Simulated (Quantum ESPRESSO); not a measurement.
**A self-consistent single point of ZrC (I4mm, 2 atoms in the cell) with Quantum ESPRESSO**

Computed with PBE, PseudoDojo standard norm-conserving (PBE) pseudopotentials (plane waves; Quantum ESPRESSO).

Input:

```fortran
&control
   calculation = 'scf',
   prefix = 'ZrC',
   outdir = './tmp/',
   pseudo_dir = './',
   tprnfor = .true.,
   tstress = .true.,
/
&system
   ibrav = 0,
   nat = 2,
   ntyp = 2,
   ecutwfc = 85,
   occupations = 'smearing',
   smearing = 'fd',
   degauss = 0.0073499,
/
&electrons
   conv_thr = 1.0d-10,
/
ATOMIC_SPECIES
Zr    91.2240  Zr.upf
C     12.0110  C.upf
ATOMIC_POSITIONS angstrom
Zr    0.0000000000    0.0000000000    0.0499977446
C     2.3570500000    2.3570500000    2.3570500000
K_POINTS automatic
8 8 8  0 0 0
CELL_PARAMETERS angstrom
   0.0000000000     2.3570500000     2.3570500000
   2.3570500000     0.0000000000     2.3570500000
   2.3570500000     2.3570500000     0.0000000000
```

Output (repeated stretches shortened):

```
     Message from routine setup:
     using ibrav=0 with symmetry is DISCOURAGED, use correct ibrav instead
     G-vector sticks info
     --------------------
     sticks:   dense  smooth     PW     G-vecs:    dense   smooth      PW
     Sum         931     931    283                18763    18763    3119

     bravais-lattice index     =            0
     lattice parameter (alat)  =       6.2992  a.u.
     unit-cell volume          =     176.7392 (a.u.)^3
     number of atoms/cell      =            2
     number of atomic types    =            2
     number of electrons       =        16.00
     number of Kohn-Sham states=           12
     kinetic-energy cutoff     =      85.0000  Ry
     charge density cutoff     =     340.0000  Ry
     scf convergence threshold =      1.0E-10
     mixing beta               =       0.7000
     number of iterations used =            8  plain     mixing
     Exchange-correlation= PBE
                           (   1   4   3   4   0   0   0)

     crystal axes: (cart. coord. in units of alat)
               a(1) = (   0.000000   0.707107   0.707107 )
               a(2) = (   0.707107   0.000000   0.707107 )
               a(3) = (   0.707107   0.707107   0.000000 )

     reciprocal axes: (cart. coord. in units 2 pi/alat)
               b(1) = ( -0.707107  0.707107  0.707107 )
               b(2) = (  0.707107 -0.707107  0.707107 )
               b(3) = (  0.707107  0.707107 -0.707107 )

     ./Zr.upf
     Pseudo is Norm-conserving + core correction, Zval = 12.0
     Using radial grid of 1622 points,  6 beta functions with:

     ./C.upf
     Pseudo is Norm-conserving + core correction, Zval =  4.0
     Using radial grid of 1248 points,  4 beta functions with:

     atomic species   valence    mass     pseudopotential
     Zr               12.00    91.22400     Zr( 1.00)
     C                 4.00    12.01100     C ( 1.00)

      8 Sym. Ops. (no inversion) found

   Cartesian axes

     site n.     atom                  positions (alat units)
         1        Zr     tau(   1) = (   0.0000000   0.0000000   0.0149991  )
         2        C      tau(   2) = (   0.7071068   0.7071068   0.7071068  )

     number of k points=    59  Fermi-Dirac smearing, width (Ry)=  0.0073
                       cart. coord. in units 2pi/alat
        k(    1) = (   0.0000000   0.0000000   0.0000000), wk =   0.0039062
        k(    2) = (   0.0883883   0.0883883  -0.0883883), wk =   0.0312500
        k(    3) = (   0.1767767   0.1767767  -0.1767767), wk =   0.0312500
   [... 56 lines left out ...]

     Dense  grid:    18763 G-vectors     FFT dimensions: (  40,  40,  40)

     Initial potential from superposition of free atoms

     starting charge      15.9976, renormalised to      16.0000

     Self-consistent Calculation

     iteration #  1     ecut=    85.00 Ry     beta= 0.70
     Davidson diagonalization with overlap
     ethr =  1.00E-02,  avg # of iterations =  2.0

     total energy              =    -113.08562682 Ry
     estimated scf accuracy    <       0.61959274 Ry

     iteration #  2     ecut=    85.00 Ry     beta= 0.70
     Davidson diagonalization with overlap
     ethr =  3.87E-03,  avg # of iterations =  3.9

     total energy              =    -113.20448060 Ry
     estimated scf accuracy    <       1.30399711 Ry

     iteration #  3     ecut=    85.00 Ry     beta= 0.70
     Davidson diagonalization with overlap
     ethr =  3.87E-03,  avg # of iterations =  2.5

     total energy              =    -113.41017238 Ry
     estimated scf accuracy    <       0.01117082 Ry

   [... 8 blocks of this kind left out ...]

     iteration # 12     ecut=    85.00 Ry     beta= 0.70
     Davidson diagonalization with overlap
     ethr =  1.02E-11,  avg # of iterations =  2.8

     total energy              =    -113.41565356 Ry
     estimated scf accuracy    <          1.3E-10 Ry

     iteration # 13     ecut=    85.00 Ry     beta= 0.70
     Davidson diagonalization with overlap
     ethr =  7.88E-13,  avg # of iterations =  3.8

     End of self-consistent calculation

          k = 0.0000 0.0000 0.0000 (  2277 PWs)   bands (ev):

   -33.3185 -11.0382 -11.0382 -11.0382   3.5516  15.5518  15.5518  15.6998
    15.9220  16.1519  16.1519  17.6237

          k = 0.0884 0.0884-0.0884 (  2334 PWs)   bands (ev):

   -33.3044 -11.1674 -11.0496 -11.0495   3.8943  14.0165  14.4337  14.4995
    16.4034  16.4363  16.8877  19.1748

   [... 57 blocks of this kind left out ...]

     the Fermi energy is    14.8135 ev

!    total energy              =    -113.41565356 Ry
     estimated scf accuracy    <          4.9E-11 Ry
     smearing contrib. (-TS)   =      -0.00076271 Ry
     internal energy E=F+TS    =    -113.41489085 Ry

     The total energy is F=E-TS. E is the sum of the following terms:
     one-electron contribution =      -7.65932183 Ry
     hartree contribution      =      12.66100441 Ry
     xc contribution           =     -24.33619427 Ry
     ewald contribution        =     -94.08037916 Ry

     convergence has been achieved in  13 iterations

     Forces acting on atoms (cartesian axes, Ry/au):

     atom    1 type  1   force =     0.00000000    0.00000000   -0.01331780
     atom    2 type  2   force =     0.00000000    0.00000000    0.01331780

     Total force =     0.018834     Total SCF correction =     0.000001

          total   stress  (Ry/bohr**3)                   (kbar)     P=       -4.29
  -0.00004312   0.00000000  -0.00000000           -6.34        0.00       -0.00
   0.00000000  -0.00004312  -0.00000000            0.00       -6.34       -0.00
  -0.00000000  -0.00000000  -0.00000132           -0.00       -0.00       -0.19

   JOB DONE.
```

The run converged in 13 iterations.

The starting cell has typed, rounded lattice constants, without a prior relaxation at this level. Its lattice was rescaled by up to half a per cent. One atom was moved a little off its site on purpose.
